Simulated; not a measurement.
The parent structure is InAs in the zinc blende structure (space group F-43m, No. 216; a = 6.109 Å).

Perturbation: P replaces 66.7 % of the As, ordered in a cell of 6 atoms (starting symmetry P3m1) and fully relaxed.

The other end (x = 1) is InP in the zinc blende structure (space group F-43m, No. 216): 25.76 Å³/atom, gap 1.03 eV.

Levels (PAW): r2SCAN (500 eV, without spin-orbit coupling); HSE06 (420 eV, no SOC).

The geometry is relaxed with r2SCAN.

```
Quantity          Result
---------------  -------
r2SCAN band gap  0.61 eV
```

Question: What does HSE06 give at this geometry for the band gap?

Answer: The band gap increases by 0.30 eV (0.61 eV → 0.91 eV).

Single points use the geometry relaxed with r2SCAN. These are small ordered cells, not random alloys; other orderings at the same x differ. Whether these cells are dynamically stable was not tested.
